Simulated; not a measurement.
```
CELL_PARAMETERS angstrom
      3.88801     0.00000     0.00000
     -1.94400     3.36711     0.00000
      0.00000     0.00000    28.68495
ATOMIC_POSITIONS crystal
  Ga 0.00000 0.00000 0.00021
  P  0.00000 0.00000 0.08373
  Ga 0.66667 0.33333 0.11154
  P  0.66667 0.33333 0.19459
  Ga 0.33333 0.66667 0.22236
  P  0.33333 0.66667 0.30546
  Ga 0.00000 0.00000 0.33324
  P  0.00000 0.00000 0.41634
  Ga 0.66667 0.33333 0.44411
  P  0.66667 0.33333 0.52717
  Ga 0.33333 0.66667 0.55512
  P  0.33333 0.66667 0.63860
  Ga 0.66667 0.33333 0.66658
  P  0.66667 0.33333 0.74999
  Ga 0.33333 0.66667 0.77799
  P  0.33333 0.66667 0.86145
  Ga 0.66667 0.33333 0.88927
  P  0.66667 0.33333 0.97228
```

The numbers are results of PBE (plane waves to 420 eV, PAW), not measurements. Scalar-relativistic, without spin–orbit coupling; PBE gaps are too small against experiment. Its k-point mesh 9×9×2, Fermi–Dirac width 0.01 eV.

Q: Which polytype is this, and how does it compare with the cubic form?

A: GaP 9H (hcccchhhc), stacking ACBACBCBC, hexagonality 44 %, space group P3m1 (a stacking that need not occur in nature); +3.9 meV/atom against 3C, layer spacing over a = 0.8198 (ideal 0.8165).
